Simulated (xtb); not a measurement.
xtb 6.7.1, GFN2-xTB: Sc(OH)(Me)2 ([CH3][Sc]([CH3])[OH]), 11 atoms. The geometry is a generated start, not checked to be a minimum at this level.

```json
{
 "method": "GFN2-xTB",
 "--acc": "1 (default)",
 "--etemp (K)": "300 (default)",
 "detailed input (--input)": "none: ANC optimiser, Lindh (1995) Hessian, microcycle=20, maxdispl=1.0, hlow=0.01 (default)",
 "basis_functions": "29",
 "valence_electrons": "24"
}
```

```xyz
11

Sc     0.0635    -0.0421     0.0062
O      1.7968    -0.4026    -0.4946
H      2.6556    -0.4393    -0.9156
C     -0.2764    -1.0821     2.0643
H     -0.6942    -2.1035     1.9945
H     -0.9148    -0.5739     2.8051
H      0.6959    -1.2189     2.5710
C     -0.7504     1.2800    -1.7389
H     -1.7344     1.7562    -1.6577
H     -0.7934     0.7166    -2.6883
H     -0.0482     2.1096    -1.9458
```

Charge 0 and multiplicity 1 are set for this test and not shown to be the ground state.

The structure is relaxed from this start with --opt LEVEL for the levels crude, sloppy, loose, lax, normal, tight, vtight, extreme, once each. Up to the end of the extreme run atoms move by at most 0.60 Å along an axis.

### Question
Which level is enough to come within 1 meV of the tightest end point?

### Answer
tight: 43 cycles against 47, ending 0.0052 meV above.

```tsv
level	cycles	energy above the extreme run (meV)	gradient norm (eV/Å)
crude	1	8.6	0.17
sloppy	1	8.6	0.17
loose	1	8.6	0.17
lax	6	5.4	0.11
normal	17	2.1	0.024
tight	43	under 0.01	0.012
vtight	44	under 0.01	0.0045
extreme	47	—	0.0016
```
